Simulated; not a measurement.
K2Se: energy against strain

K2Se (antifluorite, Fm-3m, 36.721 Å³/atom and stress up to 0.01 GPa in the relaxed cell) under an equal strain ε in the (001) plane with the normal axis free, as in a coherent film. PBEsol in a plane-wave DFT program (PAW, default set), 420 eV, 8×8×8 Γ-centred mesh, Fermi-Dirac smearing 0.05 eV; ions are relaxed, or left where forces stay under 0.02 eV/Å, within the symmetry of each cell.

Here s stands for strain and y for E less E0.

| strain (%) | E less E0 (meV/atom) |
|---|---|
| -3.00 | ? |
| -1.50 | 1.83 |
| -1.00 | 0.82 |
| -0.50 | 0.21 |
| 0.00 | 0.00 |
| 0.50 | 0.18 |
| 1.00 | 0.74 |
| 1.50 | 1.69 |

Problem. Using a parabola, estimate the missing y at s = -3.00 from the other rows, showing the fit.

Solution. Least squares gives y = -0.001 - 0.0436·s + 0.7824·s². Residuals (row less fit): 0.005, -0.005, -0.006, 0.001, 0.007, 0.002, -0.004; standard error 0.006 (degrees of freedom: 4). The quadratic coefficient over the volume, 0.7824 meV × 10⁴ × 0.1602 / 36.721 Å³, is the biaxial elastic modulus of this plane = 34.1 ± 0.1 GPa (± standard error of the fit, which holds the terms cut off). At the withheld row, y = -0.001 - 0.0436 × (-3.0) + 0.7824 × (-3.0)² = 7.171 meV/atom. The calculation gives 7.32 meV/atom, 0.149 meV/atom above the prediction (2.0 % of the range of y in the table). The row lies outside the fitted rows, so this is an extrapolation. From the scatter of the fitted rows alone, a prediction at this place has a standard error of 0.025 meV/atom, so the miss is 6.0 times that.

A polynomial of degree 3 through the 12 other runs of the series gives 7.32 there, so most of the miss is curvature that the fit leaves out. The start is a measured cell from the literature; how it stands against other phases or cation orders wasn't checked. Rows are the converged runs of the series near zero and its far end, less any whose ions stayed unrelaxed beside relaxed ones; series whose fitted rows scatter by over a few per cent of the range, as at a crossing or softening among them, aren't shown in this form. Most that stay on the fit to the last digits aren't either.
